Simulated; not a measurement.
free sheet of monolayer InSe: In18Se18, 4 atomic planes, area 130 Å², cell height 18.4 Å with vacuum; both faces free, started from the relaxed sheet, in-plane cell fixed at 1.000 times the relaxed lattice. These are PBE, large-core Se (plane waves, PAW) values and carry that method's errors. Mean temperature 876 K, 12.0 ps sampled after 5.6 ps of Langevin dynamics; k-points: 2x2x1 mesh shifted by half a step in the plane; no spin polarisation or spin-orbit coupling.

A denser in-plane k-mesh moves the forces of one frame by 0.00 eV/Å rms. Bonds are counted up to In-In 3.46 Å, In-Se 3.35 Å; heights count from the centre of mass.

```json
[
 {"plane (from the bottom)": "1", "atoms": "Se9", "start height (Å)": "-2.69", "mean height (Å)": "-2.70", "spread of site heights (Å)": "0.01", "rms motion, normal (Å)": "0.21", "rms motion, in plane (Å)": "0.22", "in-plane shift from the start (Å)": "0.01", "coordination": "3.0"},
 {"plane (from the bottom)": "2", "atoms": "In9", "start height (Å)": "-1.41", "mean height (Å)": "-1.42", "spread of site heights (Å)": "0.01", "rms motion, normal (Å)": "0.24", "rms motion, in plane (Å)": "0.23", "in-plane shift from the start (Å)": "0.01", "coordination": "4.0"},
 {"plane (from the bottom)": "3", "atoms": "In9", "start height (Å)": "1.41", "mean height (Å)": "1.42", "spread of site heights (Å)": "0.01", "rms motion, normal (Å)": "0.24", "rms motion, in plane (Å)": "0.23", "in-plane shift from the start (Å)": "0.01", "coordination": "4.0"},
 {"plane (from the bottom)": "4", "atoms": "Se9", "start height (Å)": "2.69", "mean height (Å)": "2.70", "spread of site heights (Å)": "0.01", "rms motion, normal (Å)": "0.21", "rms motion, in plane (Å)": "0.22", "in-plane shift from the start (Å)": "0.01", "coordination": "3.0"}
]
```

The two halves of the sheet are mirror images, and their mean heights, motions and coordination agree to the digits shown.
